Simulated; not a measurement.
Start of a relaxation of wurtzite ZnO, (10-10) cell, strained to ZnO +2.0% (held in plane at the lattice of ZnO strained by +2 %):

```xyz
8
Lattice="3.3451 0.0000 0.0000 0.0000 5.3997 0.0000 0.0000 0.0000 5.6007" Properties=species:S:1:pos:R:3 pbc="T T T"
Zn     0.0000     0.0000     0.0000
O      0.0000     2.0303     0.0000
Zn     1.6725     2.6998     0.9335
O      1.6725     4.7301     0.9335
Zn     1.6725     0.0000     2.8004
O      1.6725     2.0303     2.8004
Zn     0.0000     2.6998     3.7338
O      0.0000     4.7301     3.7338
```

Method: PBE (plane waves to 420 eV, PAW). Scalar-relativistic, without spin–orbit coupling. Its k-point mesh 9×6×6, Fermi–Dirac width 0.01 eV.

Held fixed: cell quantities a, b, angles; free forces relaxed under 0.01 eV/Å.

Q: What does it relax into, and how much energy is released?

A: The energy falls by 0.014 eV, and the end has space group Cmc2_1, which the start had and the run cannot lower.

```xyz
8
Lattice="3.3451 0.0000 0.0000 0.0000 5.3997 0.0000 0.0000 0.0000 5.5627" Properties=species:S:1:pos:R:3 pbc="T T T"
Zn     0.0000     0.0038     0.0113
O      0.0000     2.0265     0.0254
Zn     1.6725     2.7036     0.9159
O      1.6725     4.7264     0.9017
Zn     1.6725     0.0038     2.7926
O      1.6725     2.0265     2.8068
Zn     0.0000     2.7036     3.6972
O      0.0000     4.7264     3.6830
```
